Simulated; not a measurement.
**Carrier properties of SiC under load (space group Imm2)**

Data:

```
CSi
1.0
   -0.00207     2.17595     2.17982
    2.17595    -0.00207     2.17982
    2.17387     2.17387     0.00000
Si C
1 1
Cartesian
  1.08694   1.08694   1.09029
  0.00000   0.00000  -0.00038
```

Computed with r2SCAN with spin-orbit coupling, rigid bands (plane waves, PAW). Condition of this run: uniaxial stress along [110] of 1 GPa (compression positive) (the target of the relaxation). Geometry: cell and atoms relaxed with r2SCAN, then loaded as said.

```json
{
  "band_gap": "1.69 eV",
  "electron conductivity mass (300 K, dilute)": "0.31 (x), 0.31 (y), 0.27 (z) mₑ",
  "hole conductivity mass (300 K, dilute)": "0.67 (x), 0.67 (y), 0.69 (z) mₑ",
  "effective density of states N_c (300 K)": "1.2e19 cm⁻³",
  "effective density of states N_v (300 K)": "8.9e19 cm⁻³",
  "density_of_states_mass_electrons": "0.61 mₑ",
  "density_of_states_mass_holes": "2.3 mₑ",
  "Seebeck coefficient, n-type 1e19 cm⁻³, 300 K": "-246 μV/K",
  "best n-type power factor at 300 K for τ = 10 fs (best axis; densities from 1e16 to 1e21 cm⁻³ tried, whether or not they can be reached)": "7.5 μW/(cm·K²) at 3e19 cm⁻³",
  "Seebeck coefficient, p-type 1e19 cm⁻³, 300 K": "436 μV/K",
  "best p-type power factor at 300 K for τ = 10 fs (best axis; densities from 1e16 to 1e21 cm⁻³ tried, whether or not they can be reached)": "30 μW/(cm·K²) at 3e20 cm⁻³"
}
```

x, y and z are the cubic axes, and "best axis" means the best of these three. The load also gives the hole conductivity a sizeable xy part, which the masses above leave out: holes are lighter along the stress axis [110] than along [1-10].

Rigid bands; masses and Seebeck coefficients take one relaxation time τ for all states and one kind of carrier; polarons and phonon drag are left out.
